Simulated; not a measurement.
The starting structures come from a database of crystals and need not be the phases stable at ambient conditions.

By PBEsol, the system below comes out a metal.

Given:

```
CELL_PARAMETERS angstrom
      3.11431     0.00000     0.00000
     -1.55715     2.69707     0.00000
      0.00000     0.00000    11.25159
ATOMIC_POSITIONS crystal
  V  0.66667 0.33333 0.59191
  V  0.33333 0.66667 0.40809
  V  0.33333 0.66667 0.09191
  V  0.66667 0.33333 0.90809
  As 0.66667 0.33333 0.25000
  As 0.33333 0.66667 0.75000
  C  0.00000 0.00000 0.50000
  C  0.00000 0.00000 0.00000
```

Space group of this cell: P6_3/mmc. The cell is taken as given; by PBEsol its mean pressure is -5.5 GPa.

The current flows along the normal of the first two printed cell vectors, the (001) plane of the conventional cell. No spin-orbit coupling; the value is a mean over 0.1 eV about the Fermi level.

Question: Give the ballistic conductance per area that PBEsol yields.

Answer: 0.80 × 10¹⁵ S/m² for both spins.
